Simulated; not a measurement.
We consider P2O5 (Fdd2, No. 43), described by LDA (PAW).

Run with plane-wave cutoff 500 eV, 10×10×10 k mesh, gaussian smearing 0.02 eV, scalar-relativistic PAW data made under PBE.

Computed at the level's own relaxed cell.

**Question.** Give the computed volume per atom and band gap.

**Answer.** 
volume per atom: 12.08 Å³/atom
band gap: 5.72 eV (on the SCF k mesh)

Static lattice: no zero-point or thermal effects.

It cost roughly 27 core-minutes of CPU time.
